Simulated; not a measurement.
MgSe under load (space group R-3m), r2SCAN with spin-orbit coupling, rigid bands. Condition of this run: uniaxial stress along [111] of -2 GPa (compression positive) (the target of the relaxation). Band gap 2.25 eV, N_c = 1.35e19 cm⁻³ and N_v = 1.91e19 cm⁻³ at 300 K, conductivity masses of 0.308 mₑ (electrons) and 0.748 mₑ (holes). Take k_BT = 0.02585 eV.

### Question
A film of it is 3 nm thick. Estimate the confinement energies in an infinite well.

### Answer
ħ²π²/(2m t²) = 0.376 eV·nm²/(m/mₑ × t²) gives 136 meV for electrons and 55.9 meV for holes, so the gap would widen to about 2.44 eV. Finite barriers and nonparabolic bands lower this, and with several valleys or bands the heaviest mass along the normal sets the lowest level, not this average.

### Question
Find the intrinsic carrier density and the intrinsic Fermi level.

### Answer
n_i = √(N_c N_v) exp(−E_g/2k_BT) = 1.61e19 × exp(−43.52) = 2.0e0 cm⁻³. The level lies (k_BT/2) ln(N_v/N_c) = 4 meV from mid-gap (positive towards the conduction band). Each 0.1 eV added to the gap lowers n_i by a factor of 6.9.

### Question
What thermal injection velocity √(2k_BT/πm) limits a ballistic channel?

### Answer
9.69e6 cm/s for electrons and 6.22e6 cm/s for holes, a ratio of √(m_h/m_e) = 1.56, for dilute carriers.

Rigid bands with the computed gap; masses take one relaxation time for all states.
